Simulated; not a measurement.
## Convergence series on ZrSi2 (Cmcm, 6 atoms in the cell)

```
ZrSi2
1.0
    1.82885    -7.38352     0.00000
    1.82885     7.38352     0.00000
    0.00000     0.00000     3.64754
Zr Si
2 4
Direct
  0.89409   0.10591   0.75000
  0.10591   0.89409   0.25000
  0.44854   0.55146   0.25000
  0.55146   0.44854   0.75000
  0.25025   0.74975   0.75000
  0.74975   0.25025   0.25000
```

Computed with LDA (PW92), PAW files made with PBE (plane waves).

The starting cell comes from a database of computed structures (which also holds hypothetical and non-ambient phases and stackings), without a prior relaxation at this level. Its lattice was rescaled by a random factor within 2.5 % of one. The program's pressure includes its estimate of the finite-basis (Pulay) stress.

Held fixed: hamiltonian.xc = lda; hamiltonian.pseudopotentials = {kind: paw} (the program's default PAW files); scf.occupations.method = methfessel_paxton; scf.occupations.width = 0.136 eV.

ΔF is the free energy per atom less that of the last row (23 23 22).

```csv
kpoints.mp_grid.grid,ΔF (meV/atom),pressure (GPa),largest force (eV/Å),k-points,iterations
1 1 1,1591.9,14.54,5.553,1,7
2 2 2,254.1,-1.44,0.191,6,8
3 3 3,20.5,-1.95,0.226,8,7
4 4 4,15.6,-2.51,0.200,21,7
5 5 5,2.2,-2.54,0.161,27,7
6 6 6,2.6,-2.59,0.227,52,7
8 8 7,0.79,-2.70,0.210,84,7
9 9 9,-0.35,-2.75,0.209,125,7
10 10 10,-0.14,-2.75,0.213,186,7
12 12 12,0.28,-2.76,0.224,301,7
15 15 14,0.09,-2.78,0.229,512,7
18 18 18,0.01,-2.77,0.232,910,7
23 23 22,0.00,-2.77,0.228,1728,7
```

Pressure within 0.05 GPa of the last row: from kpoints.mp_grid.grid = 9 9 9 on; the one before it is off by 0.073 GPa. The value it settles on is -2.77 GPa at this level of theory and with the other settings as held.

Keys are those of the program.
